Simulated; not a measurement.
## Several settings converged on CsCl (Pm-3m, 2 atoms in the cell)

```
CELL_PARAMETERS angstrom
      4.14060     0.00000     0.00000
      0.00000     4.14060     0.00000
      0.00000     0.00000     4.14060
ATOMIC_POSITIONS crystal
  Cs 0.00000 0.00000 0.00000
  Cl 0.50000 0.50000 0.50000
```

Base method: PBE (plane waves, PAW).

Base settings: basis.ecutwfc = 420 eV; kpoints.mp_grid.grid = 6 6 6; hamiltonian.xc = pbe; hamiltonian.pseudopotentials = {kind: paw} (the program's default PAW files); scf.occupations.method = fermi_dirac; scf.occupations.width = 0.02 eV.

The count of work is k-points × plane waves × bands × iterations; it is no time. 

**The force threshold of a relaxation**

On CsCl (P4mm, 2 atoms in the cell): one atom moved by 0.15 angstrom.

In this ladder: relax = atoms.

The mesh stays at the base's, so the ladder's end is converged at best in this setting alone.

Only quantities that move along the ladder and can be compared are tabulated.

```tsv
relax.f_tol	free energy less the last step's (meV/atom)	largest force left (eV/Å)	relaxation steps
0.2 eV/Å	4.41	0.1181	2
0.1 eV/Å	1.89	0.0770	2
0.05 eV/Å	0.01	0.0044	3
0.03 eV/Å	0.01	0.0044	3
0.02 eV/Å	0.01	0.0044	3
0.01 eV/Å	0.01	0.0044	4
0.005 eV/Å	0.01	0.0044	4
0.002 eV/Å	0.00	0.0000	4
0.001 eV/Å	0.00	0.0000	4
```

Coarsest relax.f_tol that holds the largest force left within 0.01 eV/Å of the last step, with all finer ones: 0.05 eV/Å; the step before is off by 0.077 eV/Å.

Coarsest relax.f_tol that holds the free energy within 0.1 meV/atom of the last step, with all finer ones: 0.05 eV/Å; the step before is off by 1.9 meV/atom.

**The size of a vacancy's supercell**

On CsCl (Pm-3m, 8 atoms in the cell), and larger cells.

Steps: 2 x 2 x 1 supercell, one Cs atom taken out, nothing relaxed; 2 x 2 x 2 supercell, one Cs atom taken out, nothing relaxed; and so on, with the mesh thinned in proportion. The cells are neutral, so the vacancy leaves a hole and an odd number of electrons. No starting moments were set, and a spin-polarised state, which may lie lower, was not sought.

Only quantities that move along the ladder and can be compared are tabulated.

```tsv
atoms	energy of the cell with the vacancy less the whole one (holds the removed atom on the program's zero: only its change counts) (eV)	count of work / last
8	5675.712	0.066
16	5675.511	0.087
24	5675.518	0.30
36	5675.521	0.67
54	5675.524	1.0
```

Smallest size that holds the energy of the cell with the vacancy less the whole one (holds the removed atom on the program's zero: only its change counts) within 0.02 eV of the last step, with all finer ones: 16, at 0.087 of the last step's count of work; the step before is off by 0.19 eV.

On the base run: the starting cell has typed, rounded lattice constants, without a prior relaxation at this level. Its lattice was rescaled by up to half a per cent.

Left out of this page: 1 run of the series outside the window shown, repeating another row's setting, or not comparable.

Keys are those of the program.
